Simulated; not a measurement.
Structures of equal composition on the (000-1) surface of wurtzite GaN (N plane on top): 2x2 O adatom at H3; 2x2 O adatom at T4. The slabs share one bottom face, and each structure is named by its start. These are constructed structures in small cells; real faces may alloy, dewet or reconstruct in larger ones, and not all known structures of the face are among them. Slabs of about 14 Å with all that they carry, Fermi-Dirac smearing of 0.025 eV. Bottom of the slabs: H caps. Relaxed from the named starts with such symmetry as they have, on meshes of like density; energies extrapolated to zero smearing; no spin-orbit coupling, no U. Spin-polarised runs, if any, are marked in brackets, and their order is one that fits the cell; the others ran without spin. Where a second, spin-polarised start was run, the lower counts.

Host crystal: wurtzite GaN, with a band gap (PBE, scalar-relativistic without spin-orbit coupling).

These are r2SCAN, at the PBE geometry (plane waves to 500 eV, PAW) values and carry that method's errors.

**Question.** Put the candidates in order of energy per 1x1 cell, lowest first, for r2SCAN, at the PBE geometry.

**Answer.** 2x2 O adatom at H3 (0.000 eV (1 N–O bonds formed) [spin, 3.0 μB a cell], no gap over 0.04 eV on the mesh), 2x2 O adatom at T4 (0.470 eV (2 N–O bonds formed) [spin, 1.0 μB a cell], gap 0.43 eV on the mesh)
